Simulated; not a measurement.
Consider this model of amorphous B30O45.

```xyz
75
Lattice="9.6779 0.0000 0.0000 0.0000 9.6779 0.0000 0.0000 0.0000 9.6779" Properties=species:S:1:pos:R:3 pbc="T T T"
B      0.3185     1.9715     8.2822
B      3.0951     0.6775     5.6111
B      6.3501     9.3222     5.6789
B      0.2445     4.8484     5.3312
B      7.7699     8.1320     4.0441
B      7.9888     6.0953     0.8275
B      8.9584     7.5719     8.6693
B      7.6984     3.8649     1.9313
B      2.4883     1.6328     9.6231
B      8.0659     3.4885     8.0224
B      2.5143     4.1651     5.2857
B      0.6357     0.8365     5.9954
B      5.4555     3.1808     2.8924
B      4.0073     8.6040     2.3013
B      3.9693     1.2821     1.9657
B      2.6141     5.3976     0.2345
B      1.2093     3.9483     3.3223
B      7.2113     1.3747     7.1495
B      1.4813     7.1750     8.8956
B      7.8042     6.0330     5.3543
B      4.3726     2.7729     5.1235
B      5.4191     6.2008     6.5133
B      4.2580     8.2513     6.1031
B      5.9914     7.7151     0.9570
B      6.0315     4.6639     8.3238
B      4.0258     3.3810     9.1010
B      2.2999     7.3895     1.4203
B      7.0319     9.1494     8.7892
B      9.3693     0.1741     3.7297
B      9.6030     2.3295     2.3630
O      2.8699     1.1244     1.1508
O      6.4934     5.9559     5.7096
O      7.8942     8.2705     8.1586
O      8.9431     6.8149     0.1459
O      7.4296     2.7222     7.0829
O      0.4959     7.6282     8.0318
O      8.5158     8.9265     3.1896
O      4.6132     2.4792     2.0676
O      9.6363     0.0746     5.0846
O      2.4540     4.0068     3.9045
O      2.7054     8.1988     2.4654
O      4.8795     7.6990     1.7542
O      8.2438     6.8885     4.3567
O      3.1405     8.9792     5.7677
O      8.2952     2.6182     2.0911
O      7.4129     4.6358     8.4283
O      1.9015     1.3211     5.7471
O      7.1017     0.7416     5.9414
O      2.4376     6.0219     1.4667
O      6.4030     3.9906     2.3164
O      5.3684     8.9461     6.5640
O      0.2669     1.1556     2.9759
O      4.4346     0.1870     2.6507
O      2.0787     5.9490     8.7608
O      6.5731     8.5710     4.5551
O      1.4423     4.6774     5.9954
O      1.8435     8.0012     0.2702
O      3.3545     4.2799     0.1999
O      3.4330     2.1924     8.7791
O      1.1901     1.5061     9.2226
O      0.9722     3.2353     2.1868
O      3.6382     3.6783     5.8974
O      8.7877     5.2843     5.9730
O      0.0211     1.2175     7.1576
O      6.9928     0.7787     8.3736
O      8.3979     4.9122     1.3842
O      4.3003     6.8953     6.0431
O      9.2852     3.1254     8.5540
O      6.2345     8.8228     0.1793
O      0.1184     4.4599     4.0130
O      5.3127     3.2448     4.2527
O      5.3543     5.7482     7.8037
O      4.2066     1.4148     5.2719
O      5.3320     3.5792     8.7432
O      6.7135     6.5545     1.0168
```

Method: PBE, scalar-relativistic without spin-orbit coupling (plane waves to 420 eV, PAW).

It comes from a melt-quench run on a machine-learned potential (CHGNet), relaxed afterwards by DFT. O atoms were pushed apart under 1.9 Å during the dynamics, to hinder bonds among them. The hot cell started wider than the set density and was brought back towards it in steps. It is the lowest in DFT energy of 2 quenches. It is a model cell: composition and starting density were chosen by hand, and all elements were melted together. No dispersion term was used. Its density started from a set value of 1.91 and ended at 1.91 g/cm³. Cooling (nominally 130 K/ps over its main leg) ran many orders faster than in experiment, which tends to leave more defects and strain. A cell of this size samples the disorder only roughly. The volume was held where the preparation left it, at a PBE pressure of 1.8 GPa. Stress components on the final sampling reach 2.2 GPa.

Cut-offs for bonds: B-B 1.97 Å, B-O 1.62 Å, O-O 1.58 Å. Two cations that share two anions don't count as bonded, nor two that share one unless they lie closer than B-B 1.80 Å.

Q: Give the coordination numbers, mean bond lengths and angles.

A: 
| Item | Value |
|---|---|
| Mean coordination of B by anions | 3.00 (30 with 3) |
| Mean coordination of O | 2.00 (45 with 2) |
| Mean B-O bond | 1.374 Å (spread 0.010 Å, 90 counted) |
| Bond angle at B | mean 120.0°, spread 2.5° |
| Bond angle at O | mean 127.7°, spread 10.1° |

Q: List the pairs of like atoms that count as bonded by the rules above.

A: There are none by these rules.
